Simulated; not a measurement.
Fermi-surface figures of metals: Au (Fm-3m) under several functionals (unnamed code without spin-orbit coupling). The PBE cell:

```cif
data_Au
_chemical_formula_sum 'Au1'
_space_group_name_H-M_alt 'P 1'
_space_group_IT_number 1
_cell_length_a 2.94096
_cell_length_b 2.94096
_cell_length_c 2.94096
_cell_angle_alpha 60.000
_cell_angle_beta 60.000
_cell_angle_gamma 60.000
loop_
_space_group_symop_operation_xyz
  'x, y, z'
loop_
_atom_site_label
_atom_site_type_symbol
_atom_site_fract_x
_atom_site_fract_y
_atom_site_fract_z
_atom_site_occupancy
Au1 Au 0.00000 0.00000 0.00000 1
```

| Functional | cell relaxed with | volume (Å³/atom) | density of states at the Fermi level per atom | Drude plasma energy | root-mean-square Fermi velocity | resistivity times mean free path |
|---|---|---|---|---|---|---|
| PBE | PBE | 17.99 | 0.29 states/eV | 8.7 eV | 13.4 ×10⁵ m/s | 8.7 ×10⁻¹⁶ Ω·m² |
| PBEsol | PBEsol | 17.01 | 0.28 states/eV | 8.9 eV | 13.5 ×10⁵ m/s | 8.4 ×10⁻¹⁶ Ω·m² |
| r2SCAN | PBEsol | 17.01 | … | … | … | … |

### Question
Given the cheaper levels, estimate the r2SCAN row.

### Answer

- r2SCAN, density of states at the Fermi level per atom: 0.26 states/eV
- r2SCAN, Drude plasma energy: 9.3 eV
- r2SCAN, root-mean-square Fermi velocity: 14.6 ×10⁵ m/s
- r2SCAN, resistivity times mean free path: 8.4 ×10⁻¹⁶ Ω·m²

For the density of states at the Fermi level per atom, PBE gives 0.29 states/eV and r2SCAN 0.26 states/eV: PBE lies 11 % above.

Metals at this level; values at 300 K, both spins, means over directions. As a rough test of the mesh, the Fermi surface's area from every second k point is nearly the same (PBE: 35.33 against 35.28 Å⁻² on the full mesh). The product of resistivity and mean free path takes one path for all states. Spin-orbit coupling is left out.
